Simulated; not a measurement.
# (AlSb)7/(MgSe)7 zinc blende (110) superlattice on AlSb (MgSe held in this type, which need not be the stable form) (the substrate's cell is 0.1 % off cubic on its mesh, so the two in-plane strains differ)

A (110) superlattice of 7 layers of AlSb and 7 of MgSe (both in the zinc blende type), in-plane lattice that of AlSb; the cell holds Al7Sb7Mg7Se7 (MgSe held in this type, which need not be the stable form); the substrate's cell, relaxed on its own mesh, departs from cubic by 0.1 %. Offsets are the edge of MgSe less that of AlSb.

Calculation: PBE (plane waves to 420 eV, PAW). No spin–orbit coupling; with elements this heavy it can move edges by tenths of an eV. Its k-point mesh 6×4×1, Fermi–Dirac width 0.01 eV.

* **period**: 29.82 Å
* **in-plane lattice vector**: 4.404 Å
* **strain of bulk MgSe held on this lattice, in plane and along the normal**: +3.88 and +3.75 %, then -2.86 %
* **PBE gap of the superlattice over the mesh and listed points off it**: 0.76 eV
* **valence offset, MgSe less AlSb (PBE)**: -1.65 eV

```
CELL_PARAMETERS angstrom
      4.40354     0.00000     0.00000
      0.00000     6.21988     0.00000
      0.00000     0.00000    29.81610
ATOMIC_POSITIONS crystal
  Al 0.00000 0.98057 0.00081
  Sb 0.50000 0.22663 0.99932
  Al 0.50000 0.46508 0.07398
  Sb 0.00000 0.71661 0.07282
  Al 0.00000 0.96776 0.14700
  Sb 0.50000 0.21770 0.14780
  Al 0.50000 0.46823 0.22123
  Sb 0.00000 0.71834 0.22123
  Al 0.00000 0.96776 0.29546
  Sb 0.50000 0.21770 0.29465
  Al 0.50000 0.46508 0.36847
  Sb 0.00000 0.71661 0.36964
  Al 0.00000 0.98057 0.44165
  Sb 0.50000 0.22663 0.44313
  Mg 0.50000 0.52585 0.51367
  Se 0.00000 0.76930 0.51347
  Mg 0.00000 0.03948 0.58235
  Se 0.50000 0.27551 0.58419
  Mg 0.50000 0.53775 0.65252
  Se 0.00000 0.77768 0.65158
  Mg 0.00000 0.03692 0.72123
  Se 0.50000 0.27666 0.72123
  Mg 0.50000 0.53775 0.78993
  Se 0.00000 0.77768 0.79087
  Mg 0.00000 0.03948 0.86010
  Se 0.50000 0.27551 0.85826
  Mg 0.50000 0.52585 0.92879
  Se 0.00000 0.76930 0.92899
```
